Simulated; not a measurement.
The program is run on AuAl2 (Fm-3m, 3 atoms in the cell), and the run fails. The aim is a self-consistent single point with DFT, PBE, plane waves, default PAW files.

Cell that was meant: a = 4.2316 Å, b = 4.2316 Å, c = 4.2316 Å, α = 60.00°, β = 60.00°, γ = 60.00°.

Part of the input:

Input:
```yaml
  xc: pbe
  pseudopotentials: { kind: paw }
scf:
  occupations: { method: fixed }
output:
  forces: true
  eigenvalues: true
```

The program printed (abridged):

```
Error: inconsistent input (scf.occupations.method, magnetization): a σ = 0 step fill (method: fixed, or a smearing width below the step floor) cannot realise an odd electron count (25) without a locked total moment — the per-k integer fill puts the same N_el/2 bands in each spin channel; set magnetization.spin_polarized: true with magnetization.spin_locking.lock_magnetization: hard and an odd magnetization.initial_magnetization (the unpaired electron then fills one channel), or use a smearing method with a finite width, such as fermi_dirac
```

Task: From the messages shown, name the fault and mend the input.

Result: The fault is an odd electron count with paired, fixed occupations; here the program stops on it instead of giving results. To fix it, use a smearing, since AuAl2 is a non-magnetic metal with partly filled bands. Two spin channels with a locked odd total moment would also get past the message, but would force a false magnetic state on it. The program stopped before any SCF iteration.

An input that runs soundly differs in these lines (not the only fix; some lines may just follow from the change or write a value another way):
```diff
-  occupations: { method: fixed }
+  occupations: { method: fermi_dirac, width: 0.01 Ry }
```

With that input, the run converged in 6 iterations: free energy E − TS (on the zero of these files) -14225.6348 eV; Fermi level (on the code's own zero) 11.40 eV; pressure 4.44 GPa (DFT, PBE, plane waves, default PAW files).

On the sound input: the starting cell has typed, rounded lattice constants, without a prior relaxation at this level. Its lattice was rescaled by a random factor within 2.5 % of one. With a pressure of about 4 GPa the cell is away from its equilibrium volume at this level. The program's pressure includes its estimate of the finite-basis (Pulay) stress.
